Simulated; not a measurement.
Start from a 16-atom supercell of SnS in the GeS type structure (space group Pnma, No. 62; a = 11.1836 Å, b = 3.9570 Å, c = 4.4415 Å; layered, stacked along the Cartesian x axis) at its relaxed geometry.

All numbers come from r2SCAN+rVV10, no spin-orbit coupling.

For the base:

* **Pressure**: 0.0 GPa

Modification: a neutral Sn on a S site (antisite), atoms relaxed at fixed cell, starting from a slightly rattled geometry.

Tabulated Pauling electronegativity and covalent radius: S 2.58, 1.05 Å; Sn 1.96, 1.39 Å.

**Question.** How does this affect the pressure?

**Answer.** The pressure goes from zero to 1.2 GPa.

**Question.** Predict the new largest displacement of a host atom from its site in the perfect cell.

**Answer.** The largest displacement of a host atom from its site in the perfect cell comes out as 0.22 Å.

**Question.** What does the calculation give for the shift of the substituted atom off its lattice site after the change?

**Answer.** The shift of the substituted atom off its lattice site amounts to 0.28 Å.

Other magnetic orders, which the real material may have, were not ruled out. The cell is small, so the values are those of an ordered compound at a high defect concentration; dilute-limit values will differ. The mesh was chosen for an insulator and is coarse for the gapless case. Starting moments died away, wholly or in part, for Sn on a S site (antisite); another magnetic solution may exist. The defect cell is spin-polarised and ends with 0.4 μB, a fractional moment that hangs on the mesh and smearing.
